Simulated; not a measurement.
Seebeck coefficient (μV/K, mean over directions) of p-type MgTe (P6_3mc) against carrier density, r2SCAN with spin-orbit coupling, rigid bands run with an electronic-structure code. Computed gap 2.91 eV; densities at which minority carriers matter at this gap, or further valleys turn the trend, are left out. Conductivity mass 1.17 mₑ (harmonic mean over directions), N_v = 5.7e19 cm⁻³ at 300 K.

```json
[
 {"hole density": "1e16 cm⁻³", "300 K": "955", "500 K": "1021"},
 {"hole density": "1e17 cm⁻³", "300 K": "757", "500 K": "823"},
 {"hole density": "1e18 cm⁻³", "300 K": "559", "500 K": "624"},
 {"hole density": "3e18 cm⁻³", "300 K": "464", "500 K": "[?]"},
 {"hole density": "1e19 cm⁻³", "300 K": "[?]", "500 K": "426"},
 {"hole density": "3e19 cm⁻³", "300 K": "269", "500 K": "333"},
 {"hole density": "1e20 cm⁻³", "300 K": "175", "500 K": "234"},
 {"hole density": "3e20 cm⁻³", "300 K": "102", "500 K": "151"},
 {"hole density": "1e21 cm⁻³", "300 K": "49", "500 K": "80"}
]
```

**Question.** Complete the blanks.

**Answer.** 
- 3e18 cm⁻³, 500 K: 530
- 1e19 cm⁻³, 300 K: 361

Rigid bands with a gap fixed in temperature, one relaxation time for all states, no polarons or phonon drag, and whether or not such doping can be reached.
